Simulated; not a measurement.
Cost and result by functional for the adsorption energy of CO on the 1x1 (100) surface of monoclinic ZrO2 (cut with top plane 2 O), one in a 1x1 cell, started at the site 'hollow O-O-O over O at depth 6.9 Å', in the program (plane waves, PAW). Single points on the PBE structure, on one kind of machine; costs are rough ratios of the slab run's core time (references not counted) to the cheapest single point. r2SCAN's cost holds its higher cutoff (500 against 420 eV). Differences are taken against HSE06 for comparison alone: no measured value is at hand, so the table doesn't rank accuracy. HSE06 ran on a coarser k-mesh, which lowers its cost and may carry part of its shift.

Host crystal: monoclinic ZrO2, with a band gap (PBE, scalar-relativistic without spin-orbit coupling).

Set-up: 26 atoms, 9.4 Å thick at the start under the adsorbate (thin: gaps and levels are the slab's own); mesh 4x4x1; 0.01 eV smearing; dipole correction on; 12 atoms held, the rest relaxed; no symmetry held; no spin, no spin-orbit, no U, no dispersion correction. At the end it is bonded to Zr. In PBE it is, or lies within 0.03 eV of, the lowest of the starts that converged. These notes are the PBE run's. Adsorption energies are against CO(g). A negative adsorption energy means that the adsorbate is more stable on the surface than in its reference.

```json
[
 {"functional": "RPBE", "relative cost": "1", "adsorption energy (eV)": "-0.27", "less HSE06 (eV)": "0.18"},
 {"functional": "r2SCAN", "relative cost": "2", "adsorption energy (eV)": "-0.58", "less HSE06 (eV)": "-0.12"},
 {"functional": "HSE06", "relative cost": "20", "adsorption energy (eV)": "-0.45", "less HSE06 (eV)": "0.00"},
 {"functional": "PBE (the relaxed run's value)", "relative cost": "–", "adsorption energy (eV)": "-0.46", "less HSE06 (eV)": "-0.01"}
]
```

The values span 0.31 eV, while the single points' costs differ by a factor of roughly 20. Differences are of unrounded values.

The program is a first-principles code.
